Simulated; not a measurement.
## A computed series for Ti: response to strain

Take Ti in the hcp (Mg type) structure (space group P6_3/mmc, No. 194; a = 2.9395 Å, c = 4.6539 Å; relaxed with 0.1 eV smearing) as the base. Axes: x lies along a and z along c of the hexagonal cell.

Strains are applied to the cell and any free atomic positions relax; under biaxial strain the out-of-plane vector relaxes too.

Calculations: unnamed code, PBE, PAW, cutoff 420 eV, no SOC, earlier PAW set.

Candidates:
(a) biaxial strain −4.16 %, plane normal [001], relaxed out of plane
(b) biaxial strain +3.79 %, plane normal [001], relaxed out of plane
(c) biaxial strain +4.66 %, plane normal [001], relaxed out of plane

### Question
Order them by out-of-plane strain, lowest first.

### Answer
(c) biaxial strain +4.66 %, plane normal [001], relaxed out of plane (-3.74 %), (b) biaxial strain +3.79 %, plane normal [001], relaxed out of plane (-3.02 %), (a) biaxial strain −4.16 %, plane normal [001], relaxed out of plane (+3.75 %)

No phonon test of stability was made. The final runs are not spin-polarised.
